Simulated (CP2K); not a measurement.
A working CP2K input for Ba3InHg10 (Immm, 14 atoms in the cell) (DFT LDA (Pade form), GPW, DZVP-MOLOPT-SR-GTH basis, GTH-PADE potentials (GTH_POTENTIALS)):

```
&GLOBAL
  PROJECT ba3inhg10
  RUN_TYPE ENERGY_FORCE
  PRINT_LEVEL LOW
&END GLOBAL
&FORCE_EVAL
  METHOD Quickstep
  STRESS_TENSOR ANALYTICAL
  &DFT
    BASIS_SET_FILE_NAME BASIS_MOLOPT
    POTENTIAL_FILE_NAME GTH_POTENTIALS
    &QS
      METHOD GPW
      EPS_DEFAULT 1E-10
    &END QS
    &MGRID
      CUTOFF 500
      REL_CUTOFF 40
      NGRIDS 5
    &END MGRID
    &SCF
      SCF_GUESS ATOMIC
      EPS_SCF 1E-6
      MAX_SCF 100
      ADDED_MOS 26
      &DIAGONALIZATION
        ALGORITHM STANDARD
      &END DIAGONALIZATION
      &MIXING
        METHOD BROYDEN_MIXING
        ALPHA 0.3
        NBUFFER 10
      &END MIXING
      &SMEAR ON
        METHOD FERMI_DIRAC
        ELECTRONIC_TEMPERATURE [K] 1160.45
      &END SMEAR
    &END SCF
    &KPOINTS
      SCHEME MONKHORST-PACK 3 3 3
    &END KPOINTS
    &XC
      &XC_FUNCTIONAL PADE
      &END XC_FUNCTIONAL
    &END XC
    &PRINT
      &MO
        EIGENVALUES T
        OCCUPATION_NUMBERS T
        NDIGITS 8
        FILENAME mo
        &EACH
          QS_SCF 0
        &END EACH
        ADD_LAST NUMERIC
      &END MO
      &MULLIKEN OFF
      &END MULLIKEN
    &END PRINT
  &END DFT
  &SUBSYS
    &CELL
      A 9.66478500 0.00000000 0.00000000
      B 2.85706800 9.23283500 0.00000000
      C -4.34547300 -7.21421300 4.74131400
      PERIODIC XYZ
    &END CELL
    &COORD
      SCALED
      Ba       0.00000000     0.00000000     0.00000000
      Ba       0.70110000     0.70110000     0.00000000
      Ba       0.29890000     0.29890000     0.00000000
      In       0.50000000     0.00000000     0.50000000
      Hg       0.14290000     0.85871000     0.28419000
      Hg       0.85710000     0.14129000     0.71581000
      Hg       0.57452000     0.85871000     0.71581000
      Hg       0.42548000     0.14129000     0.28419000
      Hg       0.01762000     0.66221000     0.35541000
      Hg       0.98238000     0.33779000     0.64459000
      Hg       0.30680000     0.66221000     0.64459000
      Hg       0.69320000     0.33779000     0.35541000
      Hg       0.67883000     0.50000000     0.17883000
      Hg       0.32117000     0.50000000     0.82117000
    &END COORD
    &KIND Ba
      BASIS_SET DZVP-MOLOPT-SR-GTH
      POTENTIAL GTH-PADE-q10
    &END KIND
    &KIND In
      BASIS_SET DZVP-MOLOPT-SR-GTH
      POTENTIAL GTH-PADE-q13
    &END KIND
    &KIND Hg
      BASIS_SET DZVP-MOLOPT-SR-GTH
      POTENTIAL GTH-PADE-q12
    &END KIND
  &END SUBSYS
  &PRINT
    &FORCES ON
    &END FORCES
    &STRESS_TENSOR ON
    &END STRESS_TENSOR
  &END PRINT
&END FORCE_EVAL
```

The run converged in 13 iterations: free energy E − TS -14830.7313 eV; Fermi level (on the code's own zero) 6.51 eV; pressure -4.42 GPa; largest force (vector length) 0.084 eV/Å. Each of these slips is then made, one at a time:

(1)
the atoms' Cartesian coordinates (in Å) written under COORD in place of the fractional ones, with SCALED left in

(2)
```diff
-    BASIS_SET_FILE_NAME BASIS_MOLOPT
+    BASIS_SET_FILE_NAME BASIS_MOLOPT_SR
```

Task: Predict the outcome of each change.

Result: 
(1) Fractional and Cartesian coordinates mixed up. The run converged in 15 iterations without an error; against the sound input the free energy goes up by 7.51 eV/atom, the pressure goes from -4.42 to 87.13 GPa and the largest force goes from 0.084 to 186.8 eV/Å.

(2) A potential or basis that cannot be found. The program stopped before any SCF iteration, with the message: The specified OLD file <BASIS_MOLOPT_SR> cannot be opened. It does not exist..

The starting cell comes from a database of computed structures (which also holds hypothetical and non-ambient phases and stackings), without a prior relaxation at this level. Values carry the incompleteness of an atom-centred basis. In the base run, with a pressure of about -4 GPa the cell is away from its equilibrium volume at this level. Without a gap this mesh is coarse (it stands for a supercell whose shortest vector is 16 Å).

Left out of this page: 2 runs of the series outside the window shown, repeating another row's setting, or not comparable; 1 run of the series stopped by limits of time or memory.
